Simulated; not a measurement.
Surface: beta-cristobalite SiO2(111) with single silanols, 2x2 cell, lowest Si atoms H-capped and held; cell 10.3 x 10.3 Å at 60°; in-plane lattice constant set by hand; about 7 Å thick over the host's atoms, 24 atoms held. Computed with PBE-D3(BJ) (plane waves to 420 eV, PAW). Sampling: 1x1x1 k points. The slab states were run without spin polarisation. No spin-orbit coupling. No Hubbard U. A thicker slab, a larger cell or a denser mesh can move such energies by a tenth of an eV or more. No zero-point or entropy terms are included. Each state was relaxed from one prepared geometry.

One SiH4 a cell is brought to the surface left by an earlier step (the surface fragment of WF6 exchanges a second ligand with a neighbouring O-H group), after HF has left. Relaxed result near the molecule:

```csv
atom,x (Å),y (Å),z (Å)
O(29),11.621,-3.917,7.408
O(34),6.728,0.692,7.467
O(48),9.630,0.754,8.952
O(50),8.101,3.233,8.938
O(52),12.945,4.137,9.305
H(53),12.171,3.698,9.697
O(54),5.014,-0.266,9.256
H(55),5.697,0.058,9.865
W(a0),8.929,2.037,10.144
F(a2),9.716,1.058,11.530
F(a3),8.399,3.185,11.519
F(a5),7.349,1.054,10.379
F(a6),10.530,3.028,10.009
Si(e0),10.510,-2.372,10.863
H(e1),11.543,-1.416,10.357
H(e2),10.873,-3.752,10.431
H(e3),10.451,-2.301,12.350
H(e4),9.186,-2.005,10.283
```

Question: What is the adsorption energy against the free SiH4 and the slab before, and how much of it is dispersion?

Answer: -0.26 eV (negative: bound); the D3 term gives -0.26 eV of it. Its closest contacts to the rest of the cell: H(e4)...O(48) 3.10 Å, H(e2)...O(29) 3.12 Å, H(e1)...O(16) 3.21 Å.

The cristobalite slab is an idealised model of a hydroxylated silica surface, not a relaxed bulk phase.
